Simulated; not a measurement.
Start from Ge2Sb2Te5 in the ordered Petrov stacking (Sb layers inside the block, Ge layers next to the van der Waals gap; space group P-3m1, No. 164; a = 4.214 Å, c = 17.690 Å). Axes: x lies along a and z along c of the hexagonal cell.

Level of theory: r2SCAN+rVV10 (PAW, no SOC), earlier PAW set.

Before the change:

The pressure comes out as 0.0 GPa, the shortest interatomic distance comes out as 2.808 Å and the band gap is zero.

It is then changed as follows: compressive biaxial strain of 1.15 % in the plane normal to [001], as in epitaxy on a mismatched substrate; the out-of-plane cell vector and the atoms relax.

What does the calculation give for the pressure, shortest interatomic distance and band gap after the change?

The pressure (mean of the normal stresses, compression positive) goes from zero to 0.6 GPa; the shortest interatomic distance falls by 0.015 Å, from 2.808 Å to 2.793 Å; the band gap remains zero.

With Sb and Te present, leaving out spin-orbit coupling can change the band edges. No phonon test of stability was made. All final runs are without spin polarisation. The zero or small gap of Ge2Sb2Te5 can change with the level of theory and with the order of the Ge and Sb layers; only the Petrov stacking was run here.
